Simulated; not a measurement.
Consider the energy of the reaction between neutral defects in AlN (wurtzite, P6₃mc). Reaction: cell B + Al (fcc) → cell A + 1/2 N2 (gas). Negative: the products are lower in energy.

Cell A: a supercell of 72 sites of AlN (wurtzite, P6₃mc) with C on a N site (4 Al at 1.94–2.01 Å); an odd number of electrons; spin state with PBE: net moment 1.0 μB a cell, k-point mesh 3×3×2.
```yaml
crystal:
  lattice:
    - [9.39063, 0.00000, 0.00000]
    - [-4.69532, 8.13253, 0.00000]
    - [0.00000, 0.00000, 10.03608]
  atoms:
    - { symbol: Al, position: [0.22030, 0.10965, 0.24948] }
    - { symbol: Al, position: [0.11287, 0.22343, 0.49919] }
    - { symbol: N, position: [0.22130, 0.10949, 0.44002] }
    - { symbol: N, position: [0.11045, 0.22222, 0.19043] }
    - { symbol: Al, position: [0.22200, 0.11144, 0.74923] }
    - { symbol: Al, position: [0.11062, 0.22230, 0.99959] }
    - { symbol: N, position: [0.22095, 0.11063, 0.93983] }
    - { symbol: N, position: [0.11155, 0.22277, 0.69007] }
    - { symbol: Al, position: [0.22028, 0.44465, 0.24945] }
    - { symbol: Al, position: [0.11159, 0.55639, 0.50030] }
    - { symbol: N, position: [0.22128, 0.44579, 0.44001] }
    - { symbol: N, position: [0.10901, 0.55548, 0.19062] }
    - { symbol: Al, position: [0.22201, 0.44455, 0.74923] }
    - { symbol: Al, position: [0.11044, 0.55572, 0.00027] }
    - { symbol: N, position: [0.22095, 0.44431, 0.93981] }
    - { symbol: N, position: [0.11163, 0.55618, 0.69102] }
    - { symbol: Al, position: [0.22122, 0.77760, 0.24984] }
    - { symbol: Al, position: [0.11160, 0.88919, 0.50030] }
    - { symbol: N, position: [0.22242, 0.77820, 0.44075] }
    - { symbol: N, position: [0.10902, 0.88754, 0.19062] }
    - { symbol: Al, position: [0.22242, 0.77820, 0.75016] }
    - { symbol: Al, position: [0.11044, 0.88871, 0.00030] }
    - { symbol: N, position: [0.22151, 0.77775, 0.94061] }
    - { symbol: N, position: [0.11164, 0.88944, 0.69102] }
    - { symbol: Al, position: [0.55465, 0.11033, 0.24909] }
    - { symbol: Al, position: [0.44427, 0.21550, 0.49774] }
    - { symbol: N, position: [0.55660, 0.10798, 0.43942] }
    - { symbol: N, position: [0.44144, 0.21899, 0.18778] }
    - { symbol: Al, position: [0.55651, 0.11130, 0.74958] }
    - { symbol: Al, position: [0.44321, 0.22133, 0.99754] }
    - { symbol: N, position: [0.55550, 0.11107, 0.93999] }
    - { symbol: N, position: [0.44445, 0.22156, 0.69020] }
    - { symbol: Al, position: [0.54735, 0.44069, 0.24489] }
    - { symbol: Al, position: [0.44426, 0.56276, 0.49767] }
    - { symbol: C, position: [0.55832, 0.44614, 0.44469] }
    - { symbol: N, position: [0.44143, 0.55647, 0.18778] }
    - { symbol: Al, position: [0.55650, 0.44524, 0.74673] }
    - { symbol: Al, position: [0.44322, 0.55588, 0.99755] }
    - { symbol: N, position: [0.55409, 0.44405, 0.93914] }
    - { symbol: N, position: [0.44445, 0.55686, 0.69015] }
    - { symbol: Al, position: [0.55466, 0.77835, 0.24907] }
    - { symbol: Al, position: [0.44437, 0.88918, 0.49979] }
    - { symbol: N, position: [0.55660, 0.78261, 0.43940] }
    - { symbol: N, position: [0.44304, 0.88852, 0.18955] }
    - { symbol: Al, position: [0.55650, 0.77919, 0.74958] }
    - { symbol: Al, position: [0.44364, 0.88882, 0.99934] }
    - { symbol: N, position: [0.55549, 0.77841, 0.93999] }
    - { symbol: N, position: [0.44449, 0.88924, 0.69058] }
    - { symbol: Al, position: [0.88835, 0.11117, 0.25033] }
    - { symbol: Al, position: [0.77846, 0.22285, 0.49955] }
    - { symbol: N, position: [0.89020, 0.11210, 0.44083] }
    - { symbol: N, position: [0.77696, 0.22207, 0.19097] }
    - { symbol: Al, position: [0.88930, 0.11165, 0.74947] }
    - { symbol: Al, position: [0.77738, 0.22206, 0.00036] }
    - { symbol: N, position: [0.88849, 0.11124, 0.94048] }
    - { symbol: N, position: [0.77838, 0.22296, 0.69062] }
    - { symbol: Al, position: [0.88691, 0.44412, 0.25105] }
    - { symbol: Al, position: [0.78423, 0.55911, 0.50573] }
    - { symbol: N, position: [0.89124, 0.44534, 0.44140] }
    - { symbol: N, position: [0.77380, 0.55391, 0.19171] }
    - { symbol: Al, position: [0.89013, 0.44460, 0.75158] }
    - { symbol: Al, position: [0.77587, 0.55494, 0.99891] }
    - { symbol: N, position: [0.88825, 0.44419, 0.94206] }
    - { symbol: N, position: [0.78173, 0.55785, 0.69562] }
    - { symbol: Al, position: [0.88692, 0.77679, 0.25107] }
    - { symbol: Al, position: [0.77844, 0.88959, 0.49955] }
    - { symbol: N, position: [0.89125, 0.77990, 0.44141] }
    - { symbol: N, position: [0.77697, 0.88889, 0.19097] }
    - { symbol: Al, position: [0.89015, 0.77953, 0.75157] }
    - { symbol: Al, position: [0.77738, 0.88931, 0.00034] }
    - { symbol: N, position: [0.88826, 0.77806, 0.94205] }
    - { symbol: N, position: [0.77837, 0.88941, 0.69063] }
```

Cell B: a supercell of 72 sites of AlN (wurtzite, P6₃mc) with C on an Al site (3 N at 1.48–1.49 Å); an odd number of electrons; spin state with PBE: net moment 1.0 μB a cell, k-point mesh 3×3×2.
```xyz
72
Lattice="9.3906 0.0000 0.0000 -4.6953 8.1325 0.0000 0.0000 0.0000 10.0361" Properties=species:S:1:pos:R:3 pbc="T T T"
Al     1.5616     0.9027     2.5063
Al     0.0492     1.7916     5.0495
N      1.5616     0.8694     4.4172
N      0.0112     1.8499     1.9290
Al     1.5616     0.8765     7.5493
Al    -0.0002     1.8125    10.0425
N      1.5616     0.8950     9.4586
N     -0.0014     1.7714     6.9484
Al     0.0694     3.6575     2.5467
Al    -1.5022     4.5618     5.0345
N      0.2619     3.6660     4.5458
N     -1.5398     4.5095     1.9528
Al    -0.0151     3.5701     7.5025
Al    -1.5553     4.5130    10.0476
N      0.0118     3.6190     9.4103
N     -1.5565     4.5082     6.9324
Al    -1.5517     6.3406     2.5024
Al    -3.1337     7.2072     5.0147
N     -1.5546     6.3421     4.4148
N     -3.1337     7.2246     1.9125
Al    -1.5636     6.3196     7.5265
Al    -3.1337     7.2172    10.0405
N     -1.5694     6.3136     9.4391
N     -3.1337     7.2088     6.9343
Al     4.6862     0.9266     2.5055
Al     3.0740     1.7917     5.0495
N      4.6528     0.9987     4.4179
N      3.1119     1.8499     1.9291
Al     4.7008     0.8883     7.5262
Al     3.1234     1.8126    10.0425
N      4.6917     0.9093     9.4385
N      3.1247     1.7714     6.9484
Al     3.0538     3.6575     2.5467
C      1.5616     3.9401     5.2306
N      2.8614     3.6660     4.5457
N      1.5616     4.5809     1.8883
Al     3.1384     3.5701     7.5025
Al     1.5616     4.5369    10.0242
N      3.1114     3.6190     9.4104
N      1.5617     4.3705     6.6480
Al     1.5616     6.3886     2.5558
Al     0.0141     7.2798     4.9819
N      1.5616     6.5717     4.3699
N     -0.0123     7.2568     1.8708
Al     1.5616     6.2955     7.3506
Al     0.0087     7.2198     9.9988
N      1.5616     6.2953     9.3207
N     -0.0187     7.2267     6.9079
Al     7.8275     0.9266     2.5055
Al     6.2569     1.8337     5.0135
N      7.8610     0.9987     4.4179
N      6.2569     1.8268     1.9169
Al     7.8131     0.8883     7.5262
Al     6.2569     1.8092    10.0410
N      7.8221     0.9093     9.4385
N      6.2569     1.8066     6.9324
Al     6.2569     3.6264     2.5284
Al     4.6254     4.5618     5.0346
N      6.2569     3.6601     4.4456
N      4.6629     4.5096     1.9528
Al     6.2569     3.6119     7.5266
Al     4.6785     4.5130    10.0476
N      6.2569     3.6221     9.4517
N      4.6798     4.5082     6.9324
Al     4.6749     6.3406     2.5025
Al     3.1090     7.2798     4.9819
N      4.6777     6.3422     4.4148
N      3.1354     7.2568     1.8708
Al     4.6868     6.3196     7.5264
Al     3.1145     7.2198     9.9988
N      4.6926     6.3136     9.4391
N      3.1419     7.2267     6.9079
```

Reference: Al (fcc, Fm-3m), 1 atom in the cell, k-point mesh 26×26×26 on the run's own vectors. Conventional cell: a = 4.0416 Å, b = 4.0416 Å, c = 4.0416 Å, α = 90.00°, β = 90.00°, γ = 90.00°.

Reference: an isolated N2 molecule (singlet) in a box of 11 × 11 × 13 Å.

Plane-wave PAW calculations with the program, its default PAW set, cutoff 420 eV, 500 eV for r2SCAN. The structures are at rest with PBE, within the held lattices; other levels are single points on them. HSE06 runs on coarser k-point meshes, mended by the PBE difference between the two meshes. Some cells are metallic or hold partly filled levels, where a hybrid on a coarse mesh is less sure. Neutral cells; Fermi-Dirac smearing of at most 0.10 eV in the solids, energies taken to zero width. The lattices are those relaxed with PBE, so at other levels the solids can be strained, which adds to the spread. Larger cells are relaxed from a start prepared with the learned potential CHGNet, on a coarser mesh till forces fall under 0.03 eV/Å, which some starts already meet. A dispersion term (D3(BJ), or D4 for r2SCAN) was computed beside these levels and is taken off wherever the name lacks it. No zero-point or thermal terms. Cells are local rest points, mostly with their start's symmetry. No search over spin orders was made beyond those shown. Values are for these cell sizes.

### Question
Estimate the value that r2SCAN returns for this input.

### Answer
-3.32 eV, for cell B + Al (fcc) → cell A + 1/2 N2 (gas).

### Question
What do the other levels give, and how wide is the spread?

### Answer
```
Level  value (eV)  less r2SCAN
-----  ----------  -----------
HSE06       -3.22         0.10
```

The levels shown span 0.10 eV, from r2SCAN (-3.32) to HSE06 (-3.22).
